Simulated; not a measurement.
Step 2 of the relaxation of N on the P site in zinc-blende InP, charge 0: positions (Å) and forces (eV/Å). Level of theory: PBE, PAW (plane waves to 420 eV). 2×2×2 shifted k-points, no spin polarisation. The relaxation began from host sites, with small random moves. Other starts of this defect can end lower.

```
64
Lattice="11.9200 0.0000 0.0000 0.0000 0.0000 -11.9200 0.0000 11.9200 0.0000" Properties=species:S:1:pos:R:3:forces:R:3 pbc="T T T"
In    -0.0008     0.0063    -0.0042   -0.0210    0.0158    0.0143
In     0.0812     3.0999    -2.8816    0.5545    0.3684    0.4735
In     2.9077     3.0631    -0.0716   -0.5126    0.5117   -0.5279
In     2.9756     0.0060    -2.9854    0.0178    0.0249   -0.0037
N      1.4988     4.4930    -1.4756   -0.0335   -0.1133   -0.0652
P      1.4810     1.5107    -4.4542   -0.0108    0.1521    0.1474
P      4.4567     1.5043    -1.4875   -0.1213    0.1015   -0.0282
P      4.4487     4.4791    -4.4523   -0.1409   -0.0078    0.1244
In     0.1128     5.8264    -0.0987    0.4170   -0.3071   -0.4646
In    -0.0022     8.9384    -2.9746   -0.0308   -0.0232   -0.0066
In     2.9729     8.9321    -0.0026    0.0178    0.0113    0.0300
In     2.8679     5.8863    -2.8883   -0.3686   -0.5370    0.5058
P      1.4904    10.4343    -1.4919   -0.0038   -0.0134    0.0057
P      1.4875     7.4417    -4.4581   -0.0199   -0.0747    0.0747
P      4.4550     7.4381    -1.4909   -0.1248   -0.1352    0.0082
P      4.4678    10.4307    -4.4695   -0.0044    0.0016   -0.0035
In     0.0013     0.0036    -5.9578   -0.0608    0.0646    0.0687
In     0.0004     2.9802    -8.9377   -0.0242   -0.0002   -0.0335
In     2.9754     2.9816    -5.9576    0.0429   -0.0159    0.0199
In     2.9849     0.0045    -8.9460    0.0321    0.0550   -0.0536
P      1.4940     4.4737    -7.4545   -0.0018   -0.0083    0.0044
P      1.4905     1.5073   -10.4451   -0.0047    0.0852   -0.0817
P      4.4718     1.4888    -7.4486   -0.0213    0.0257    0.0076
P      4.4596     4.4715   -10.4365   -0.0815    0.0143   -0.1116
In     0.0053     5.9602    -5.9627   -0.0333    0.0111    0.0278
In     0.0058     8.9384    -8.9438   -0.0776   -0.0594   -0.0653
In     2.9799     8.9389    -5.9644    0.0568   -0.0470    0.0740
In     2.9804     5.9681    -8.9462    0.0180    0.0151    0.0134
P      1.4898    10.4349    -7.4527    0.0195   -0.0043   -0.0023
P      1.4825     7.4303   -10.4463    0.0021   -0.1148   -0.1383
P      4.4743     7.4516    -7.4508   -0.0122   -0.0087   -0.0022
P      4.4669    10.4298   -10.4365   -0.0033    0.0034   -0.0116
In     5.9592     0.0039    -0.0037   -0.0555    0.0545    0.0825
In     5.9518     2.9870    -2.9770    0.0009   -0.0217   -0.0443
In     8.9386     2.9835    -0.0020    0.0227   -0.0283    0.0307
In     8.9418     0.0034    -2.9835    0.0675    0.0740   -0.0628
P      7.4475     4.4726    -1.4885   -0.0004   -0.0006   -0.0109
P      7.4498     1.4960    -4.4715   -0.0142    0.0142    0.0303
P     10.4409     1.5106    -1.4939    0.1268    0.1089   -0.0006
P     10.4426     4.4746    -4.4576    0.0791    0.0522    0.0979
In     5.9584     5.9609     0.0010   -0.0223    0.0257    0.0164
In     5.9522     8.9390    -2.9745   -0.0316   -0.0455   -0.0796
In     8.9452     8.9390    -0.0078    0.0695   -0.0606    0.0741
In     8.9397     5.9657    -2.9733    0.0247    0.0213   -0.0456
P      7.4501    10.4347    -1.4919    0.0067   -0.0224   -0.0074
P      7.4488     7.4539    -4.4689    0.0031    0.0020    0.0261
P     10.4494     7.4281    -1.4817    0.1551   -0.1300    0.0185
P     10.4327    10.4285    -4.4704   -0.0080    0.0190    0.0094
In     5.9622     0.0006    -5.9575    0.0046   -0.0143   -0.0067
In     5.9599     2.9789    -8.9392   -0.0506   -0.0552   -0.0551
In     8.9417     2.9863    -5.9596    0.0579   -0.0653    0.0641
In     8.9404     0.0010    -8.9380    0.0142   -0.0082   -0.0137
P      7.4499     4.4736    -7.4515   -0.0090    0.0127    0.0198
P      7.4518     1.4914   -10.4304   -0.0198   -0.0026   -0.0045
P     10.4302     1.4931    -7.4474    0.0012   -0.0109   -0.0009
P     10.4418     4.4691   -10.4431    0.1166   -0.0118   -0.0956
In     5.9573     5.9613    -5.9505   -0.0595    0.0436    0.0327
In     5.9584     8.9444    -8.9459    0.0061   -0.0019    0.0165
In     8.9412     8.9416    -5.9613    0.0023   -0.0146    0.0055
In     8.9416     5.9642    -8.9420    0.0718    0.0565   -0.0733
P      7.4511    10.4284    -7.4509   -0.0149    0.0199    0.0003
P      7.4506     7.4548   -10.4325    0.0058   -0.0117   -0.0107
P     10.4340     7.4510    -7.4500   -0.0060    0.0040   -0.0095
P     10.4333    10.4312   -10.4317   -0.0100    0.0057   -0.0038
```

The cell's energy here lies 0.32 eV above the relaxed end, reached after 5 steps.
